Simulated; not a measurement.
System: antifluorite Na₂O. Method: B3LYP (VWN-RPA form) (PAW).

Run with plane-wave cutoff 460 eV, 8×8×8 k mesh, Fermi–Dirac smearing 0.01 eV, scalar-relativistic PAW data made under PBE.

The direct gap at Γ against volume; x = 100 ln(V/14.105 Å³). One gap is withheld.

```csv
V (Å³/atom),x,gap (eV)
13.379,-5.28,?
13.731,-2.69,3.980
14.105,0.00,3.855
14.435,2.31,3.750
14.787,4.72,3.644
```

Task: Fit a straight line to the rows shown, give the volume deformation potential and predict the withheld gap.

Result: Means of the 4 rows: x̄ = 1.085, ȳ = 3.8073 eV. Σ(x − x̄)(y − ȳ) = -1.3675 and Σ(x − x̄)² = 30.142, so the slope is -0.0454 eV per unit of x, and dE_g/d ln V = -4.5 eV. At x = -5.28: 3.8073 + (-0.0454) × (-5.28 − (1.085)) = 4.096 eV. The run gives 4.103 eV, 0.007 eV above the line, as the curve bends the same way over all rows.

The program is a code for electronic structure.
